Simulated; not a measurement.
A self-consistent single point of Pb (P-3m1, 2 atoms in the cell) with the unnamed code.

Method: PBEsol, default PAW files made with PBE (plane waves; the unnamed code).

```
CELL_PARAMETERS angstrom
      3.45423     0.00000     0.00000
     -1.72712     2.99145     0.00000
      0.00000     0.00000     5.96740
ATOMIC_POSITIONS crystal
  Pb 0.33333 0.66667 0.25838
  Pb 0.66667 0.33333 0.75000
```

Reference input (self-consistent single point, DFT, PBEsol, plane waves, default PAW files made with PBE): basis.ecutwfc = 420 eV; kpoints.mp_grid.grid = 11 11 6; hamiltonian.xc = pbesol; hamiltonian.pseudopotentials = {kind: paw} (the program's default PAW files); scf.occupations.method = gaussian; scf.occupations.width = 0.1 eV. This run's input differs from it in these lines:

Unnamed-code input:
```diff
@@ -12,3 +12,3 @@
 kpoints:
-  mp_grid: { grid: [11, 11, 6] }
+  mp_grid: { grid: [8, 8, 4] }
 hamiltonian:
@@ -17,3 +17,3 @@
 scf:
-  occupations: { method: gaussian, width: 0.1 }
+  occupations: { method: gaussian, width: 0.02 }
 output:
```

Log, with long lists cut:

```
SCF iter   1: F=—  HF=-23509.793910 eV  |F-HF|=—  |Δ(HF+E_count)|=         —  Δρ=1.69e-3  dr2=2.13e-3  ethr=1.77e-3  ⟨swp⟩=6.9  Hψ=3113  notcnv=0
all-band conjugate gradients solve this SCF's bands
preconditioner: auto → Resta (q_TF=auto, 2.392 Å⁻¹)
SCF iter   2: F=—  HF=-23509.791315 eV  |F-HF|=—  |Δ(HF+E_count)|=   2.60e-3  Δρ=8.56e-4  dr2=5.71e-4  ethr=7.60e-6  ⟨swp⟩=3.2  Hψ=1594  notcnv=0  defer=12
SCF iter   3: F=—  HF=-23509.791121 eV  |F-HF|=—  |Δ(HF+E_count)|=   1.94e-4  Δρ=3.25e-4  dr2=4.31e-5  ethr=2.04e-6  ⟨swp⟩=2.0  Hψ=1234  notcnv=0  defer=12
SCF iter   4: F=—  HF=-23509.791104 eV  |F-HF|=—  |Δ(HF+E_count)|=   1.69e-5  Δρ=5.86e-5  dr2=3.15e-6  ethr=1.54e-7  ⟨swp⟩=2.0  Hψ=1091  notcnv=0  defer=12
SCF iter   5: F=—  HF=-23509.791104 eV  |F-HF|=—  |Δ(HF+E_count)|=   1.73e-7  Δρ=4.66e-5  dr2=1.41e-6  ethr=1.13e-8  ⟨swp⟩=2.9  Hψ=1109  notcnv=0  defer=12
SCF iter   6: F=-23509.791103 eV  HF=-23509.791103 eV  |F-HF|=4.24e-8  |Δ(HF+E_count)|=   5.90e-7  Δρ=9.53e-6  dr2=5.43e-8  ethr=3.57e-10  ⟨swp⟩=5.7  Hψ=3119  notcnv=0
SCF 1 converged in 6 iterations: F = -23509.791103 eV  dr2 = 5.43e-8
Free energy (F): -23509.791103 eV
Internal energy: -23509.790241 eV  (E = F + TS)
E sigma→0 (E₀):  -23509.790672 eV
Entropy (-TS):   -0.000862 eV (-0.431 meV/atom)
Fermi energy:    10.654016 eV
--- Forces (eV/Å), atoms counted from 1 ---
  atom   1  Pb     0.00000000     0.00000000     0.03967590
  atom   2  Pb     0.00000000    -0.00000000    -0.03967590
--- Stress (GPa, compression-positive) ---
       -0.787011       0.000000       0.000000
        0.000000      -0.787011       0.000000
       -0.000000       0.000000      -2.717983
  P = ⅓ Tr σ = -1.4307 GPa (-14.307 kbar)
  The stress holds the Pulay correction. Without it, at fixed plane waves, as pw.x and ABINIT print it: P = -1.4498 GPa
```

The run converged in 6 iterations. Against the reference run the free energy rises by 29.8 meV/atom, the pressure stays near -1.43 GPa while the zz stress (positive for compression) goes from -3.45 to -2.72 GPa and the force on atom 1 along z reverses, from -0.073 to +0.040 eV/Å. The structure is the same in both runs, so these shifts are numerical: they come from the coarser k-mesh and the narrower smearing, and this run is not converged in k-points.

The starting cell comes from a database of computed structures (which also holds hypothetical and non-ambient phases and stackings), without a prior relaxation at this level. Its lattice was rescaled by up to half a per cent. One atom was moved a little off its site on purpose. Apart from that, this is hcp lead, not the fcc phase that is stable at ambient conditions. The unnamed code's pressure includes its estimate of the finite-basis (Pulay) stress.
